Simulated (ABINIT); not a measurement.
Band structure of a sheet of TaS2 (3 atoms in the cell).

```xyz
3
Lattice="3.5929 0.0000 0.0000 -1.7964 3.1115 0.0000 0.0000 0.0000 16.9203" Properties=species:S:1:pos:R:3 pbc="T T T"
Ta     0.0000     0.0000     8.4602
S      0.0000     2.0743     9.9203
S      1.7964     1.0372     7.0000
```

Level of theory: PBE, PAW (JTH v2.0 PBE PAW) (plane waves; ABINIT).

Settings: pseudos = [Ta.GGA_PBE-JTH.xml, S.GGA_PBE-JTH.xml]; ecut = 42 Ry; pawecutdg = 84 Ry; pawxcdev = 0; occopt = 3; tsmear = 0.05 eV; ngkpt = 6 6 1; nshiftk = 1; shiftk = 0 0 0; potentials = JTH v2.0 PBE PAW; kptopt = 1; nstep = 80; toldfe1 = 1e-09 Ha.

The starting cell was generated: these elements placed on a structure prototype, without a prior relaxation; it need not be a known phase or ordering of this composition. Its lattice was rescaled in the plane by a random factor within 2.5 % of one. Spin-orbit coupling is off. Spin polarisation is off; with an odd number of electrons in the cell that forces a metal, and a magnetic state may lie lower.

Levels in eV from the Fermi level, bands 10 to 17:
| point | 10 | 11 | 12 | 13 | 14 | 15 | 16 | 17 |
|---|---|---|---|---|---|---|---|---|
| Γ | -2.33 | -1.34 | -1.34 | -0.20 | -0.20 | 0.62 | 3.64 | 3.64 |
| M | -3.93 | -2.77 | -2.46 | -0.77 | 1.51 | 1.76 | 4.02 | 4.55 |
| K | -3.45 | -3.45 | -3.29 | 0.59 | 1.37 | 1.37 | 3.73 | 3.73 |

Bands cross the Fermi level along this path, so the cell is metallic at this level.
